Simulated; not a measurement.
Base system: LiTaO3 (space group R3c, No. 161).

```
CELL_PARAMETERS angstrom
      2.56833     1.48282     4.60031
     -2.56833     1.48282     4.60031
      0.00000    -2.96565     4.60031
ATOMIC_POSITIONS crystal
  Li 0.70482 0.70482 0.70482
  Li 0.20482 0.20482 0.20482
  Ta 0.98786 0.98786 0.98786
  Ta 0.48786 0.48786 0.48786
  O  0.62250 0.87186 0.26267
  O  0.87186 0.26267 0.62250
  O  0.26267 0.62250 0.87186
  O  0.76267 0.37186 0.12250
  O  0.37186 0.12250 0.76267
  O  0.12250 0.76267 0.37186
```

Cartesian axes are those of the cell as printed.

Level of theory: r2SCAN, no spin-orbit coupling.

Strains are applied to the cell and any free atomic positions relax.

One change was made to it. Results:

The pressure (mean of the normal stresses, compression positive) goes from zero to 0.95 GPa; the energy increases by 21 meV/atom; the largest internal atomic displacement comes out as 0.074 Å; the shortest interatomic distance drops by 0.0271 Å to 1.883 Å.

Question: Which of these changes matches the shifts?
A. tensor shear ε_yz = −3.95 %
B. strain tensor (xx, yy, zz, yz, xz, xy) = (+0.36, −1.48, −0.49, −0.20, −0.81, +0.39) %
C. tensor shear ε_xz = +1.59 %

Answer: A, tensor shear ε_yz = −3.95 %. For comparison, the energy relative to the base in the other runs: strain tensor (xx, yy, zz, yz, xz, xy) = (+0.36, −1.48, −0.49, −0.20, −0.81, +0.39) % gives +3.4 meV/atom; tensor shear ε_xz = +1.59 % gives +3.2 meV/atom.

No phonon test of stability was made.
